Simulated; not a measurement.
Take HgSe in the zinc blende structure (space group F-43m, No. 216) as the base.

```
HgSe
1.0
    0.00000     3.09174     3.09174
    3.09174     0.00000     3.09174
    3.09174     3.09174     0.00000
Se Hg
1 1
Direct
  0.25000   0.25000   0.25000
  0.00000   0.00000   0.00000
```

Cartesian axes are those of the cell as printed.

Computed with r2SCAN/PAW, no SOC.

Strains are applied to the cell and any free atomic positions relax; under biaxial strain the out-of-plane vector relaxes too; under stress the whole cell relaxes.

One change was made to it. Results:

| quantity | base | after |
|---|---|---|
| energy relative to the base (free energy F) | 0 meV/atom | +0.4 meV/atom |
| shortest interatomic distance | 2.678 Å | 2.685 Å |
| band gap | zero | zero |

Problem. Which of these changes matches the shifts?
A. uniaxial stress, 1 GPa tension along x
B. biaxial strain +1.85 %, plane normal [001], relaxed out of plane
C. uniaxial strain ε_yy = +0.85 %
D. isotropic strain −1.18 %

Solution. C, uniaxial strain ε_yy = +0.85 %. For comparison, the energy relative to the base in the other runs: uniaxial stress, 1 GPa tension along x gives +3.8 meV/atom; biaxial strain +1.85 %, plane normal [001], relaxed out of plane gives +2.1 meV/atom; isotropic strain −1.18 % gives +6.1 meV/atom.

A case with no gap was solved on a k-mesh chosen for an insulator, which is coarse for it. Spin-orbit coupling, missing from the scalar runs, can matter with Hg. Beyond what the load breaks, stability against distortions was not tested. The final runs are not spin-polarised. Gaps under 0.05 eV, about the width of the smearing, are given as zero. The zero or small gap of HgSe can change with the level of theory.
